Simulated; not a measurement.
AlP under load (space group I-4m2), PBEsol with spin-orbit coupling, rigid bands run with an electronic-structure code. Condition of this run: biaxial stress xx = yy = -2 GPa (compression positive) (the target of the relaxation). Band gap 1.26 eV, N_c = 6.31e18 cm⁻³ and N_v = 1.22e19 cm⁻³ at 300 K, conductivity masses along x (a = (0.00, 2.78, 2.69) Å; b = (2.78, 0.00, 2.69) Å; c = (2.78, 2.78, 0.00) Å) of 0.276 mₑ (electrons) and 0.646 mₑ (holes). Take k_BT = 0.02585 eV.

Problem. Find the intrinsic carrier density and the intrinsic Fermi level.

Solution. n_i = √(N_c N_v) exp(−E_g/2k_BT) = 8.77e18 × exp(−24.37) = 2.3e8 cm⁻³. The level lies (k_BT/2) ln(N_v/N_c) = 9 meV from mid-gap (positive towards the conduction band). Each 0.1 eV added to the gap lowers n_i by a factor of 6.9.

Problem. A film of it is 3 nm thick, with its normal along the direction named. Estimate the confinement energies in an infinite well.

Solution. ħ²π²/(2m t²) = 0.376 eV·nm²/(m/mₑ × t²) gives 151 meV for electrons and 64.7 meV for holes, so the gap would widen to about 1.48 eV. Finite barriers and nonparabolic bands lower this, and with several valleys or bands the heaviest mass along the normal sets the lowest level, not this average.

Problem. What thermal injection velocity √(2k_BT/πm) limits a ballistic channel along the direction named?

Solution. 1.02e7 cm/s for electrons and 6.69e6 cm/s for holes, a ratio of √(m_h/m_e) = 1.53, for dilute carriers.

Rigid bands with the computed gap; masses take one relaxation time for all states.
